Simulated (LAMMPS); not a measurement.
System: SiC (zinc blende), 1000 atoms, at 1740 K and 5 GPa, heated as the crystal.

Model: classical MD, pair style tersoff, file SiCGe.tersoff (SiCGe.tersoff-Si(D)-C), run in LAMMPS.

```
r (Å)  g(r), C-Si
-----  ----------
1.580       0.000
1.620       0.004
1.660       0.054
1.700       0.291
1.740        1.14
1.780        3.07
1.820        5.61
1.860        8.18
1.900        9.04
1.940        7.78
1.980        5.41
2.020        3.26
2.060        1.70
2.100       0.798
2.140       0.300
2.180       0.097
2.220       0.037
2.260       0.004
2.300       0.001
2.340       0.000
2.380       0.000
2.420       0.000
2.460       0.000
2.500       0.000
2.540       0.000
2.580       0.000
2.620       0.000
2.660       0.000
2.700       0.000
2.740       0.000
2.780       0.000
2.820       0.000
2.860       0.000
2.900       0.000
2.940       0.000
2.980       0.000
3.020       0.000
3.060       0.000
3.100       0.000
3.140       0.000
3.180       0.000
3.220       0.003
3.260       0.008
3.300       0.024
3.340       0.096
3.380       0.259
3.420       0.606
3.460        1.23
3.500        2.21
3.540        3.37
3.580        4.57
3.620        5.37
3.660        5.51
3.700        4.99
3.740        3.95
3.780        2.73
3.820        1.73
3.860       0.927
3.900       0.429
3.940       0.183
3.980       0.071
4.020       0.020
4.060       0.007
4.100       0.003
4.140       0.000
4.180       0.000
4.220       0.000
4.260       0.000
4.300       0.000
4.340       0.000
4.380       0.000
4.420       0.002
4.460       0.014
4.500       0.054
4.540       0.172
4.580       0.392
4.620       0.851
4.660        1.47
4.700        2.19
4.740        2.81
4.780        3.21
4.820        3.19
4.860        2.77
4.900        2.07
4.940        1.39
4.980       0.809
5.020       0.414
5.060       0.209
5.100       0.087
5.140       0.032
5.180       0.009
5.220       0.003
5.260       0.003
5.300       0.003
5.340       0.010
5.380       0.031
5.420       0.081
5.460       0.206
5.500       0.431
5.540       0.819
5.580        1.34
5.620        1.94
```

The data show:
- state found: crystal; no diffusion seen in 30 ps
- first peak of g(r), C-Si: 1.90 Å, height 9.0
- coordination number of C by Si: 4.00 (counted to 2.74 Å)
- coordination number of Si by C: 4.00 (counted to 2.74 Å)

Caution: a run this short can hold a crystal over, or a liquid under, the potential's melting point.
